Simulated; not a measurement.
Start from TaS2 in the CdI2 type structure (space group P-3m1, No. 164; a = 3.275 Å, c = 5.588 Å; layered, stacked along the Cartesian z axis).

Level of theory: PBEsol-D3(BJ) (PAW, without spin-orbit coupling).

Now apply this change: a free-standing slab of 3 layers (9 atoms, 3 a layer) is cut normal to the stacking axis, with 15 Å of vacuum and the in-plane cell relaxed.

Question: How does this affect the excess energy per area of both faces and thickness between the outermost nuclei?

Answer: The excess energy per area of both faces (slab less bulk energy over the cell's area: twice a surface energy) amounts to 1.0 J/m² (uncertain by up to 0.2 J/m²); the thickness between the outermost nuclei is 14.30 Å.

Slab and bulk use different k-meshes, which limits the precision of the excess energy. No phonon test of stability was made. All final runs are without spin polarisation. An odd electron count without spin: TaS2.
